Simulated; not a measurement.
The starting structures come from a database of crystals and need not be the phases stable at ambient conditions.

 Where the default PAW files enter, the runs use the earlier of the program's two default sets.

Consider the following.

```yaml
crystal:
  lattice:
    - [4.01132, 0.00000, 0.00000]
    - [-2.00566, 3.47391, 0.00000]
    - [2.00566, 1.15797, 6.54588]
  atoms:
    - { symbol: Al, position: [0.00048, 0.00024, 0.99928] }
    - { symbol: Ga, position: [0.99973, 0.49986, 0.50041] }
    - { symbol: As, position: [0.75031, 0.87516, 0.37453] }
    - { symbol: As, position: [0.74945, 0.37472, 0.87583] }
```

Space group of this cell: R3m. The cell is taken as given.

Method: r2SCAN (plane waves, PAW).

The current runs along the normal of the first two printed vectors; no spin-orbit coupling. Scaled by the factor s: both lengths across the current (ions clamped). Meshes 10×10×10 and 12×12 across the current in all rows.

```tsv
s	mean pressure (GPa)	slowest mid-gap decay constant κ (1/Å)
0.98	3.4	0.100
1.00	0.0	0.087
1.02	-2.6	?
```

Problem. Take the slope of the slowest mid-gap decay constant κ against ln s from the two given rows, extrapolate to s = 1.02, and say what the run there gives.

Solution. Slope = (0.100 − 0.087) / ln 0.98 = -0.643 1/Å. The line gives 0.087 + (-0.643) × ln 1.02 = 0.074 1/Å. The run gives 0.071 1/Å, 0.003 1/Å under the line, 26 % of the predicted step.
